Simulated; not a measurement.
```
CELL_PARAMETERS angstrom
      4.19022     0.00000     0.00000
      0.00000     5.92528     0.00000
      0.00000     0.00000    43.86587
ATOMIC_POSITIONS crystal
  Cd 0.00000 0.05731 0.00000
  S  0.50000 0.28504 0.00000
  Cu 0.50000 0.47158 0.04413
  I  0.00000 0.74332 0.05136
  Cu 0.00000 0.99674 0.10031
  I  0.50000 0.25718 0.09823
  Cu 0.50000 0.49247 0.14865
  I  0.00000 0.75429 0.14974
  Cu 0.00000 0.99437 0.19970
  I  0.50000 0.25531 0.19916
  Cu 0.50000 0.49328 0.24934
  I  0.00000 0.75452 0.24961
  Cu 0.00000 0.99362 0.29968
  I  0.50000 0.25470 0.29953
  Cu 0.50000 0.49333 0.34966
  I  0.00000 0.75447 0.34973
  Cu 0.00000 0.99341 0.39982
  I  0.50000 0.25452 0.39978
  Cu 0.50000 0.49333 0.44989
  I  0.00000 0.75446 0.44990
  Cu 0.00000 0.99337 0.50000
  I  0.50000 0.25449 0.50000
  Cu 0.50000 0.49333 0.55011
  I  0.00000 0.75446 0.55010
  Cu 0.00000 0.99341 0.60018
  I  0.50000 0.25452 0.60022
  Cu 0.50000 0.49333 0.65034
  I  0.00000 0.75447 0.65027
  Cu 0.00000 0.99362 0.70032
  I  0.50000 0.25470 0.70047
  Cu 0.50000 0.49328 0.75066
  I  0.00000 0.75452 0.75039
  Cu 0.00000 0.99437 0.80030
  I  0.50000 0.25531 0.80084
  Cu 0.50000 0.49247 0.85135
  I  0.00000 0.75429 0.85026
  Cu 0.00000 0.99674 0.89969
  I  0.50000 0.25718 0.90177
  Cu 0.50000 0.47158 0.95587
  I  0.00000 0.74332 0.94864
```

All values below come from PBE (plane waves to 420 eV, PAW). Scalar-relativistic, without spin–orbit coupling; PBE gaps are too small against experiment; with elements this heavy it can move edges by tenths of an eV. Its k-point mesh 6×4×1, Fermi–Dirac width 0.01 eV.

Task: This cell holds two materials in layers. Name them, and give its gap.

Result: A (110) superlattice of 1 layers of CdS and 19 of CuI (both in the zinc blende type), in-plane lattice that of CdS; the cell holds Cd1S1Cu19I19 (CdS held in this type, which need not be the stable form).
strain of bulk CuI held on this lattice, in plane and along the normal: -2.54 %, then +2.24 %
PBE gap of the superlattice over the mesh and listed points off it: 0.90 eV
